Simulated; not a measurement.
## NaI: point defects

The reference is a 16-atom supercell of NaI in the rock salt structure (space group Fm-3m, No. 225; a = 6.460 Å) at its relaxed geometry.

One neutral defect a cell, atoms relaxed at fixed cell.

Calculations: Kohn–Sham DFT with the r2SCAN functional, run with PAW and 500 eV plane waves, no spin-orbit coupling.

```json
[
 {"case": "perfect supercell", "pressure": "0.0 GPa", "largest displacement of a host atom from its site in the perfect cell": "–"},
 {"case": "H interstitial (started 2.53 Å from the nearest host atom), symmetric start", "pressure": "0.2 GPa", "largest displacement of a host atom from its site in the perfect cell": "0.10 Å"},
 {"case": "Sr on a Na site, symmetric start", "pressure": "1.0 GPa", "largest displacement of a host atom from its site in the perfect cell": "0.05 Å"},
 {"case": "Na vacancy", "pressure": "-0.2 GPa", "largest displacement of a host atom from its site in the perfect cell": "0.02 Å"},
 {"case": "Na on a I site (antisite), symmetric start", "pressure": "0.6 GPa", "largest displacement of a host atom from its site in the perfect cell": "0.08 Å"}
]
```

The magnetic state is the one reached from the starting moments; the real material's order can differ, and small cells can't hold many antiferromagnetic ones. In so small a cell the defect repeats every few ångströms: this is an ordered compound, not a dilute defect. The mesh was chosen for an insulator and is coarse for the gapless case. Defects with a symmetric start kept the site's symmetry and may sit on a saddle; the others started slightly shaken. Starting moments died away, wholly or in part, for Na on a I site (antisite); another magnetic solution may exist.
